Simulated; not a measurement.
Adsorption energy and surface dipole of N on the 1x1 (001) (indexed on the two-atom tetragonal cell) surface of TiAl (cut with top plane Al), one in a 2x2 cell, started at the site 'hollow Al-Al-Al-Al over Ti at depth 1.9 Å', worked from the runs' numbers; total energies count from the potentials' own zero.

The numbers are results of RPBE, at the PBE geometry (plane waves to 420 eV, PAW), not measurements.

Set-up: 21 atoms, 7.9 Å thick at the start under the adsorbate (thin: gaps and levels are the slab's own); mesh 5x5x1; 0.1 eV smearing; dipole correction on; single point; on the structure that PBE left under its start's symmetry; no spin, no spin-orbit, no U, no dispersion correction. At the end it is bonded to 4 Al + Ti. In PBE it is, or lies within 0.03 eV of, the lowest of the starts that converged; the order may differ at this level.

| quantity | value |
|---|---|
| slab with the adsorbate | -26905.820 eV |
| clean slab, same cell and mesh | -26519.245 eV |
| reference, ½ N2(g) | -385.754 eV |
| area of the cell | 31.93 Å² |
| change of the step from the bottom to the top vacuum level | -0.316 eV |

Task: What is the adsorption energy against this reference?

Result: E(slab + adsorbate) − E(slab) − E(reference) = -0.82 eV, so in this state the adsorbate is more stable than in the reference, at a coverage of 3.13 a nm².

Task: What dipole does adsorption add to the slab along the outward normal (Helmholtz relation, ε₀ = 0.005526 e/(V·Å))?

Result: p = −ε₀·A·ΔV = 0.056 e·Å = 0.27 D; its positive end points to the vacuum, which lowers the vacuum level.
